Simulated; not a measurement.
Stackings of Ge double layers with tetrahedral bonding (polytypes of diamond-type Ge, each letter one double layer), whether or not another structure of Ge lies lower:

A. Ge, stacking ACBABACBCBAC
B. Ge, stacking ACBABCBACABACBC
C. Ge, stacking ACBACAC
D. Ge, stacking ACBCBCBC

The numbers are results of PBE (plane waves to 420 eV, PAW), not measurements. No spin–orbit coupling; PBE gaps are too small against experiment.

**Question.** Order them by energy over the cubic diamond form, lowest first.

**Answer.** B (6.6 meV/atom), A (8.6 meV/atom), C (10.0 meV/atom), D (13.0 meV/atom)
